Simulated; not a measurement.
Start of a relaxation of (ZnS)6/(MgS)6 wurtzite (0001) superlattice on ZnS (ZnS and MgS held in this type, which need not be the stable form):

```
CELL_PARAMETERS angstrom
      3.84492     0.00000     0.00000
     -1.92246     3.32980     0.00000
      0.00000     0.00000    38.97168
ATOMIC_POSITIONS crystal
  Zn 0.33333 0.66667 0.00000
  S  0.33333 0.66667 0.06082
  Zn 0.66667 0.33333 0.08088
  S  0.66667 0.33333 0.14170
  Zn 0.33333 0.66667 0.16176
  S  0.33333 0.66667 0.22258
  Zn 0.66667 0.33333 0.24264
  S  0.66667 0.33333 0.30347
  Zn 0.33333 0.66667 0.32352
  S  0.33333 0.66667 0.38435
  Zn 0.66667 0.33333 0.40441
  S  0.66667 0.33333 0.46523
  Mg 0.33333 0.66667 0.48650
  S  0.33333 0.66667 0.55101
  Mg 0.66667 0.33333 0.57229
  S  0.66667 0.33333 0.63680
  Mg 0.33333 0.66667 0.65807
  S  0.33333 0.66667 0.72258
  Mg 0.66667 0.33333 0.74386
  S  0.66667 0.33333 0.80837
  Mg 0.33333 0.66667 0.82965
  S  0.33333 0.66667 0.89416
  Mg 0.66667 0.33333 0.91543
  S  0.66667 0.33333 0.97994
```

These are PBE (plane waves to 420 eV, PAW) values and carry that method's errors. Spin–orbit coupling is left out. Its k-point mesh 9×9×1, Fermi–Dirac width 0.01 eV.

Held fixed: cell quantities a, b, angles; free forces relaxed under 0.02 eV/Å.

### Question
What does it relax into, and how much energy is released?

### Answer
The energy falls by 0.151 eV, and the end has space group P3m1, which the start had and the run cannot lower.

```
CELL_PARAMETERS angstrom
      3.84492     0.00000     0.00000
     -1.92246     3.32980     0.00000
      0.00000     0.00000    39.28191
ATOMIC_POSITIONS crystal
  Zn 0.33333 0.66667 0.00170
  S  0.33333 0.66667 0.06160
  Zn 0.66667 0.33333 0.08191
  S  0.66667 0.33333 0.14186
  Zn 0.33333 0.66667 0.16219
  S  0.33333 0.66667 0.22214
  Zn 0.66667 0.33333 0.24247
  S  0.66667 0.33333 0.30240
  Zn 0.33333 0.66667 0.32274
  S  0.33333 0.66667 0.38267
  Zn 0.66667 0.33333 0.40301
  S  0.66667 0.33333 0.46276
  Mg 0.33333 0.66667 0.48624
  S  0.33333 0.66667 0.54880
  Mg 0.66667 0.33333 0.57266
  S  0.66667 0.33333 0.63519
  Mg 0.33333 0.66667 0.65905
  S  0.33333 0.66667 0.72160
  Mg 0.66667 0.33333 0.74546
  S  0.66667 0.33333 0.80801
  Mg 0.33333 0.66667 0.83187
  S  0.33333 0.66667 0.89441
  Mg 0.66667 0.33333 0.91826
  S  0.66667 0.33333 0.98103
```
